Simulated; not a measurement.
Data:

```xyz
3
Lattice="0.0000 3.2507 3.2344 3.2507 0.0000 3.2344 3.2507 3.2507 0.0000" Properties=species:S:1:pos:R:3 pbc="T T T"
Na     1.6253     1.6253     1.6172
Na     4.8760     4.8760     4.8517
S      0.0000     0.0000     0.0000
```

No spin polarisation.

Level of theory: PBEsol, PAW, 420 eV (spin-orbit coupling left out). k-mesh 9×9×9 (Γ-centred); smearing 0.05 eV (Fermi–Dirac).

Q: Predict the gap character.

A: Direct at Γ.

Q: What is the computed pressure (mean of the normal stresses, compression positive)?

A: 1.5 kbar.

Q: What is the computed valence-band top at Γ (three highest levels, from the VBM)?

A: 0.00, -0.01, -0.01 eV.

The cells carry an imposed strain or load. Stability against distortions was not tested. The cell was made from Na2S in the anti-fluorite structure (space group Fm-3m, No. 225) by this change: uniaxial strain ε_zz = −0.50 %.
